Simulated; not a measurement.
Worked sum: formation energy of C_i in Al (fcc, Fm-3m)

Subject: the formation energy of C_i in Al (fcc, Fm-3m). Reaction: C (graphite) + 64 Al (fcc) → cell A.

A: a supercell of 64 sites of Al (fcc, Fm-3m) with C off the lattice sites (6 Al at 2.07 Å); spin state with PBE: run without spin.

The program with PAW potentials; structures come from PBE+D3(BJ) relaxations, nuclei static, no net charge. The program runs with its default PAW set. Other levels take these structures. The lattices are those relaxed with PBE+D3(BJ), so at other levels the solids can be strained, which adds to the spread. Larger cells are relaxed from a start prepared with the learned potential CHGNet, on a coarser mesh till forces fall under 0.03 eV/Å, which some starts already meet. A dispersion term (D3(BJ), or D4 for r2SCAN) was computed beside these levels and is taken off wherever the name lacks it. Mesh and cell size may move defect energies by 0.1 eV or more. Cell A has symmetry Fm-3m within 0.02 Å and got no random move, so less symmetric positions, which may lie lower, weren't tried.

Total energies of the cells in eV, at zero smearing width. They compare only within one column; the weights balance every element.

| cell | atoms | weight | PBE | PBEsol |
|---|---|---|---|---|
| A: Al:C_i | 65 | +1 | -34649.10594 | -33816.24572 |
| C (graphite) | 4 | −1/4 | -1003.71719 | -986.75221 |
| Al (fcc) | 64 | −1 | -34399.99633 | -33571.26538 |

PBE: (-34649.10594) − 1/4 × (-1003.71719) − (-34399.99633) = 1.820 eV.

PBEsol: (-33816.24572) − 1/4 × (-986.75221) − (-33571.26538) = 1.708 eV.

What follows from the PBE value: With the reservoirs of the reaction as written, and without entropy terms or charged states, the share of sites that hold the defect in equilibrium is exp(−1.82 eV/k_BT) = 6.7×10^-10 at 1000 K.
